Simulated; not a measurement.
Start of a relaxation of a bare Ru wire along [11-20], 7 atoms a period:

```yaml
crystal:
  lattice:
    - [16.00000, 0.00000, 0.00000]
    - [0.00000, 15.50000, 0.00000]
    - [0.00000, 0.00000, 2.72000]
  atoms:
    - { symbol: Ru, position: [0.35278, 0.50000, 0.50000] }
    - { symbol: Ru, position: [0.45093, 0.36161, 0.50000] }
    - { symbol: Ru, position: [0.45093, 0.63839, 0.50000] }
    - { symbol: Ru, position: [0.50000, 0.50000, 0.00000] }
    - { symbol: Ru, position: [0.59815, 0.36161, 0.00000] }
    - { symbol: Ru, position: [0.59815, 0.63839, 0.00000] }
    - { symbol: Ru, position: [0.64722, 0.50000, 0.50000] }
```

All values below come from PBE (plane waves to 420 eV, PAW). Mesh 1×1×24. No spin polarisation, so a magnetic state wasn't tested. One-dimensional cell, images about 11 Å apart. An idealised model, cut from the bulk lattice. Fermi–Dirac width 0.05 eV. Atoms and the period are free.

### Question
What does it relax into, and how much energy is released?

### Answer
The free energy falls by 0.991 eV a period.

```yaml
crystal:
  lattice:
    - [16.00000, 0.00000, 0.00000]
    - [0.00000, 15.50000, 0.00000]
    - [0.00000, 0.00000, 2.60873]
  atoms:
    - { symbol: Ru, position: [0.36097, 0.50000, 0.50000] }
    - { symbol: Ru, position: [0.45167, 0.36804, 0.50000] }
    - { symbol: Ru, position: [0.45167, 0.63196, 0.50000] }
    - { symbol: Ru, position: [0.50529, 0.50000, 0.00000] }
    - { symbol: Ru, position: [0.59153, 0.36524, 0.00000] }
    - { symbol: Ru, position: [0.59153, 0.63476, 0.00000] }
    - { symbol: Ru, position: [0.64550, 0.50000, 0.50000] }
```
